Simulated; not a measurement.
Band offsets of CsSnBr3 less CsPbBr3 at a (001) junction, both in the cubic perovskite type (CsPbBr3 and CsSnBr3 held in this type, which need not be the stable form; untilted and non-polar, as the cell's symmetry holds it, where a distortion can lie lower) on the lattice of CsSnBr3 strained by -2 %, plain interfaces, from a 4/4 superlattice relaxed at PBE. Every level ran on that geometry; hybrids on coarser meshes.

Methods: PBE (plane waves to 420 eV, PAW); HSE06 (plane waves to 420 eV, PAW); HSE06 with spin-orbit coupling (plane waves to 420 eV, PAW). Geometries and values that name no level are of the first. Values not marked SOC have no spin–orbit coupling. Its k-point mesh 6×6×1, Fermi–Dirac width 0.01 eV. HSE06 ran on meshes of its own (4×4×3, 4×4×4, 3×3×1, 3×3×3); its edges and gaps are taken over the mesh and over extra points off it, mostly where PBE has its edges.

```
level                     valence offset (eV)  conduction offset (eV)  alignment
------------------------  -------------------  ----------------------  ---------
PBE                                     +0.85                   -0.08     type I
HSE06 edges, PBE line-up                    ?                       ?          ?
HSE06                                       ?                       ?          –
HSE06+SOC                                   ?                       ?          ?
```

Complete the blanks.


- HSE06 edges, PBE line-up, valence offset (eV): +0.97
- HSE06 edges, PBE line-up, conduction offset (eV): -0.09
- HSE06 edges, PBE line-up, alignment: type I
- HSE06, valence offset (eV): +1.01
- HSE06, conduction offset (eV): -0.06
- HSE06+SOC, valence offset (eV): +0.96
- HSE06+SOC, conduction offset (eV): +0.67
- HSE06+SOC, alignment: type III

Against the last row, PBE's valence offset differs by -0.11 eV and its conduction offset by -0.75 eV (PBE less that row); the type changes from type I to type III. Type III here means that CsPbBr3's gap at HSE06+SOC, in this strained untilted cell, is smaller than the valence offset of 0.96 eV. That is far below the measured gap of CsPbBr3, so the broken gap is a result of this level and cell, not a prediction for real junctions.
